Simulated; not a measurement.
Consider the formation energy of Li3TeH (anti-perovskite, Pm-3m) from the elements. Reaction: Te (P3₁21) + 3 Li (bcc) + 1/2 H2 (gas) → Li3TeH (anti-perovskite). The sign is products less reactants. The value is per atom of the solid.

Li3TeH (anti-perovskite, Pm-3m), 5 atoms in the cell; this is a structure built by hand that this text hasn't matched to a measured one, k-point mesh 8×8×8 on the run's own vectors.
```yaml
crystal:
  lattice:
    - [4.07454, 0.00000, 0.00000]
    - [0.00000, 4.07454, 0.00000]
    - [0.00000, 0.00000, 4.07454]
  atoms:
    - { symbol: Te, position: [0.50000, 0.50000, 0.50000] }
    - { symbol: H, position: [0.00000, 0.00000, 0.00000] }
    - { symbol: Li, position: [0.50000, 0.00000, 0.00000] }
    - { symbol: Li, position: [0.00000, 0.50000, 0.00000] }
    - { symbol: Li, position: [0.00000, 0.00000, 0.50000] }
```

Te (P3₁21), 3 atoms in the cell; metallic (partly filled levels) with PBE, k-point mesh 12×12×6 on the run's own vectors. Conventional cell: a = b = 4.316 Å, c = 5.967 Å, α = β = 90.00°, γ = 120.00°.

Li (bcc, Im-3m), 1 atom in the cell, k-point mesh 24×24×24 on the run's own vectors. Conventional cell: a = b = c = 3.322 Å, α = β = γ = 90.00°.

An isolated H2 molecule (singlet) in a box of 11 × 11 × 13 Å.

Computed with an electronic-structure code (plane waves, PAW), the program's default PAW set, cutoff 420 eV, 500 eV for r2SCAN. The structures are at rest with PBE+D3(BJ); other levels are single points on them. HSE06 runs on coarser k-point meshes, mended by the PBE difference between the two meshes. Some cells are metallic or hold partly filled levels, where a hybrid on a coarse mesh is less sure. Neutral cells; Fermi-Dirac smearing of at most 0.10 eV in the solids, energies taken to zero width. The lattices are those relaxed with PBE+D3(BJ), so at other levels the solids can be strained, which adds to the spread. A dispersion term (D3(BJ), or D4 for r2SCAN) was computed beside these levels and is taken off wherever the name lacks it. Static lattices, no vibrational contributions. The structures are the rest points that the relaxations reached, not proven lowest. Spin-orbit coupling is left out. The state moves with the level: Te (P3₁21) is free of partly filled levels with HSE06 but metallic or partly filled with PBE.

Estimate the value that PBE returns for this input.

-0.77 eV/atom, for Te (P3₁21) + 3 Li (bcc) + 1/2 H2 (gas) → Li3TeH (anti-perovskite).

What do the other levels give, and how wide is the spread?


| Method | value (eV/atom) | less PBE |
|---|---|---|
| PBE+D3(BJ) | -0.85 | -0.08 |
| r2SCAN | -0.88 | -0.11 |
| HSE06 | -0.87 | -0.10 |

The levels span 0.11 eV/atom, from r2SCAN (-0.88) to PBE (-0.77).

The program is a quantum-chemistry and plane-wave code.
